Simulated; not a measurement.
Starting structure for a constructed model of the (111) surface of fcc Cu, (√3x√3)R30° layer of Bi, one a cell, on the site that continues the host's stacking (bottom of the slab: a bare face, its two planes held).

```xyz
19
Lattice="3.8502 2.2229 0.0000 -3.8502 2.2229 0.0000 0.0000 0.0000 29.0000" Properties=species:S:1:pos:R:3 pbc="T T T"
Cu    -2.5668     1.4819     8.0025
Cu     0.0000     1.4819     8.0025
Cu     2.5668     1.4819     8.0025
Cu    -1.2834     0.7410    10.0983
Cu     1.2834     0.7410    10.0983
Cu     0.0000     2.9639    10.0983
Cu     0.0000     0.0000    12.1941
Cu    -1.2834     2.2229    12.1941
Cu     1.2834     2.2229    12.1941
Cu    -2.5668     1.4819    14.2899
Cu     0.0000     1.4819    14.2899
Cu     2.5668     1.4819    14.2899
Cu    -1.2834     0.7410    16.3857
Cu     1.2834     0.7410    16.3857
Cu     0.0000     2.9639    16.3857
Cu     0.0000     0.0000    18.4815
Cu    -1.2834     2.2229    18.4815
Cu     1.2834     2.2229    18.4815
Bi    -2.5668     1.4819    20.9975
```

These are PBE (plane waves to 420 eV, PAW) values and carry that method's errors.

Slab: 19 atoms, 13.0 Å thick at the start with caps and adatoms (thin: gaps and levels are the slab's own); k 10x10x1, smearing 0.1 eV, dipole-corrected; 6 atoms held, the rest relaxed; held to the start's symmetry, so lower structures may exist; no spin, no spin-orbit, no U. Held atoms (counted from 1): 1, 2, 3, 4, 5, 6.

Which atoms move most when this structure relaxes, how far, and what energy is gained?

the energy falls by 0.24 eV. It is one candidate, not shown to be the stable structure of the face. Moves over a fifth of the largest (Å, atoms counted from 1):

```csv
atom,Δx,Δy,Δz
Bi19,0.00,0.00,-0.32
```

Path of the relaxation:

| step | E − E_final (eV) | largest force component (eV/Å) |
|---|---|---|
| 1 | 0.239 | 1.276 |
| 2 | 0.041 | 0.572 |
| 3 | 0.022 | 0.413 |
| 4 | 0.001 | 0.088 |
| 5 | 0.000 | 0.022 |
| 6 | 0.000 | 0.000 |
